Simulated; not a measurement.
Here is the system:

```yaml
crystal:
  lattice:
    - [4.37533, 0.00000, 0.00000]
    - [2.18766, 3.78914, 0.00000]
    - [0.00000, 0.00000, 42.70065]
  atoms:
    - { symbol: Te, position: [0.66667, 0.16667, 0.17467] }
    - { symbol: Bi, position: [0.00000, 0.50000, 0.21510] }
    - { symbol: Te, position: [0.33333, 0.83333, 0.26282] }
    - { symbol: Bi, position: [0.66667, 0.16667, 0.31031] }
    - { symbol: Te, position: [0.00000, 0.50000, 0.35105] }
    - { symbol: Te, position: [0.33333, 0.83333, 0.41179] }
    - { symbol: Bi, position: [0.66667, 0.16667, 0.45247] }
    - { symbol: Te, position: [0.00000, 0.50000, 0.50000] }
    - { symbol: Bi, position: [0.33333, 0.83333, 0.54753] }
    - { symbol: Te, position: [0.66667, 0.16667, 0.58821] }
    - { symbol: Te, position: [0.00000, 0.50000, 0.64895] }
    - { symbol: Bi, position: [0.33333, 0.83333, 0.68969] }
    - { symbol: Te, position: [0.66667, 0.16667, 0.73718] }
    - { symbol: Bi, position: [0.00000, 0.50000, 0.78490] }
    - { symbol: Te, position: [0.33333, 0.83333, 0.82533] }
```

No spin polarisation.

Calculations: PBE-D3(BJ), PAW, 420 eV (spin-orbit coupling left out). k-mesh 9×9×1 (Γ-centred); smearing 0.05 eV (Fermi–Dirac). The cell is a slab with vacuum along z.

Problem. What band gap does the calculation give?

Solution. 0.46 eV.

Problem. What is the computed gap character?

Solution. Direct at Γ.

With Bi and Te present, leaving out spin-orbit coupling can change the band edges. Whether these cells are dynamically stable was not tested. The cell was made from Bi$_{2}$Te$_{3}$ in the Bi2Te3 type structure (space group R-3m, No. 166) by this change: a free-standing slab of 3 layers (15 atoms, 5 a layer) is cut normal to the stacking axis, with 15 Å of vacuum and the in-plane cell relaxed.
